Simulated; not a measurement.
Subject: the energy of one form of C over another. The value is E(A) − E(B), in meV per atom.

A: C (hypothetical honeycomb framework of narrow graphene-like walls, not graphite, P6₃/mmc), 8 atoms in the cell; this is a structure built by hand that this text hasn't matched to a measured one, k-point mesh 14×6×6 on the run's own vectors.
```
C
1.0
    0.00000     0.00000     2.41736
    6.38044     0.00000     0.00000
   -3.19022     5.52562     0.00000
C
8
Direct
  0.75000   0.33333   0.66667
  0.75000   0.46774   0.93548
  0.25000   0.53226   0.06452
  0.75000   0.06452   0.53226
  0.25000   0.93548   0.46774
  0.75000   0.46774   0.53226
  0.25000   0.53226   0.46774
  0.25000   0.66667   0.33333
```

B: C (hypothetical honeycomb framework of wider graphene-like walls, not graphite, P6₃/mmc), 20 atoms in the cell; this is a structure built by hand that this text hasn't matched to a measured one, k-point mesh 13×3×3 on the run's own vectors.
```
C
1.0
    0.00000     0.00000     2.44711
   13.80021     0.00000     0.00000
   -6.90010    11.95133     0.00000
C
20
Direct
  0.75000   0.33333   0.66667
  0.75000   0.39536   0.79071
  0.25000   0.42499   0.84998
  0.25000   0.48522   0.97044
  0.75000   0.51478   0.02956
  0.75000   0.57501   0.15002
  0.25000   0.60464   0.20929
  0.75000   0.20929   0.60464
  0.25000   0.15002   0.57501
  0.25000   0.02956   0.51478
  0.75000   0.97044   0.48522
  0.75000   0.84998   0.42499
  0.25000   0.79071   0.39536
  0.75000   0.39536   0.60464
  0.25000   0.42499   0.57501
  0.25000   0.48522   0.51478
  0.75000   0.51478   0.48522
  0.75000   0.57501   0.42499
  0.25000   0.60464   0.39536
  0.25000   0.66667   0.33333
```

All numbers come from an electronic-structure code, plane waves with PAW, its PAW set soft_1, cutoff 420 eV, 500 eV for r2SCAN. The structures are at rest with PBE; other levels are single points on them. Neutral cells; Fermi-Dirac smearing of at most 0.05 eV in the solids, energies taken to zero width. The lattices are those relaxed with PBE, so at other levels the solids can be strained, which adds to the spread. Larger cells are relaxed from a start prepared with the learned potential CHGNet, on a coarser mesh till forces fall under 0.03 eV/Å, which some starts already meet. A dispersion term (D3(BJ), or D4 for r2SCAN) was computed beside these levels and is taken off wherever the name lacks it. Static lattices, no vibrational contributions. No starting magnetic moments were set, so magnetic states, which the threefold atoms where walls meet might favour, weren't searched for. Cells are local rest points, mostly with their start's symmetry. No phonons were computed, so the higher form may be unstable once its symmetry is let go.

Problem. What is the computed value (PBE)?

Solution. 283 meV/atom for A less B, so the framework with wider walls (B) lies lower.

Problem. What do the other levels give, and how wide is the spread?

Solution. 
```tsv
Functional	value (meV/atom)	less PBE
r2SCAN	292	9
```

The levels shown span 9 meV/atom, from PBE (283) to r2SCAN (292).
